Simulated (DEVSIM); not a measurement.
Device: TiN/HfO2/p-GaSb capacitor, at 300 K.

```csv
layer (left to right),material,thickness (nm),Na (cm⁻³)
1,HfO2,7.20,-
2,GaSb,3900,2.4e16
```

Metal gate on the left, work function 4.7 eV. Fixed charge at the semiconductor interface 0 cm⁻² (in units of +e); interface traps 3.6e10 cm⁻² eV⁻¹, uniform in energy, neutral level at 0.7 of the gap above the valence band.

Constants are typed, rounded textbook-type inputs, not results; the design itself was drawn at random and stands for no fabricated device. Values at 300 K.

| parameter | HfO2 | GaSb |
|---|---|---|
| gap (eV) | 5.7 | 0.726 |
| affinity (eV) | 2.5 | 4.06 |
| permittivity | 22 | 15.7 |
| Nc (cm⁻³) | - | 2.1e17 |
| Nv (cm⁻³) | - | 1.8e19 |

Simulated with DEVSIM: 1D Poisson equation in equilibrium, Boltzmann statistics, complete ionisation; no quantum confinement or tunnelling. Metal contacts follow the ideal Schottky-Mott rule: no Fermi-level pinning, no interface dipoles.

The gate work function was swept, all else fixed.

```json
[
 {"gate work function (eV)": "4.4", "flat-band voltage (V)": "-0.22", "threshold voltage (band bending 2φF) (V)": "0.31"},
 {"gate work function (eV)": "4.55", "flat-band voltage (V)": "-0.07", "threshold voltage (band bending 2φF) (V)": "0.46"},
 {"gate work function (eV)": "4.7", "flat-band voltage (V)": "0.08", "threshold voltage (band bending 2φF) (V)": "0.61"},
 {"gate work function (eV)": "4.85", "flat-band voltage (V)": "0.23", "threshold voltage (band bending 2φF) (V)": "0.76"},
 {"gate work function (eV)": "5", "flat-band voltage (V)": "0.38", "threshold voltage (band bending 2φF) (V)": "0.91"}
]
```

From the first row to the last the flat-band voltage goes from -0.22 to 0.38. From the first row to the last the threshold voltage (band bending 2φF) goes from 0.31 to 0.91.
